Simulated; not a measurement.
Base system: GaP in the zinc blende structure (space group F-43m, No. 216; a = 5.439 Å). Axes: x, y, z lie along the cube axes.

The values are results of PBEsol, PAW, 420 eV (no SOC), not measurements.

Before the change:

The smallest direct gap is 1.80 eV.

Now apply this change: biaxial strain +1.67 %, plane normal [111], relaxed out of plane (Cartesian); in-plane vectors clamped, the third vector and the atoms free.

Problem. How does this affect the smallest direct gap and ratio −ε⊥/ε∥?

Solution. The smallest direct gap shrinks by 0.344 eV (1.80 eV → 1.45 eV); the ratio −ε⊥/ε∥ is 0.44.

No phonon test of stability was made.
